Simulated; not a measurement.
```
CELL_PARAMETERS angstrom
      4.41362     0.00000     0.00000
      0.00000     4.41362     0.00000
      0.00000     0.00000    39.60227
ATOMIC_POSITIONS crystal
  Zn 0.00000 0.00000 0.00344
  Te 0.50000 0.00000 0.04218
  Zn 0.50000 0.50000 0.08076
  Te 0.00000 0.50000 0.11933
  Zn 0.00000 0.00000 0.15784
  Te 0.50000 0.00000 0.19637
  Zn 0.50000 0.50000 0.23489
  Te 0.00000 0.50000 0.27340
  Zn 0.00000 0.00000 0.31197
  Te 0.50000 0.00000 0.35055
  Zn 0.50000 0.50000 0.38929
  Te 0.00000 0.50000 0.42766
  Cd 0.00000 0.00000 0.47268
  Te 0.50000 0.00000 0.51739
  Cd 0.50000 0.50000 0.56214
  Te 0.00000 0.50000 0.60688
  Cd 0.00000 0.00000 0.65162
  Te 0.50000 0.00000 0.69637
  Cd 0.50000 0.50000 0.74111
  Te 0.00000 0.50000 0.78586
  Cd 0.00000 0.00000 0.83059
  Te 0.50000 0.00000 0.87534
  Cd 0.50000 0.50000 0.92005
  Te 0.00000 0.50000 0.96508
```

Level of theory: PBE (plane waves to 420 eV, PAW). Spin–orbit coupling is left out; with elements this heavy it can move edges by tenths of an eV. Its k-point mesh 6×6×1, Fermi–Dirac width 0.01 eV.

Task: This cell holds two materials in layers. Name them, and give its gap.

Result: A (001) superlattice of 6 double layers of ZnTe and 6 of CdTe (both in the zinc blende type), in-plane lattice that of ZnTe strained by +1 %; the cell holds Zn6Te12Cd6.
```
Property                                                             Result
------------------------------------------------------------------  -------
PBE gap of the superlattice over the mesh and listed points off it  0.70 eV
```
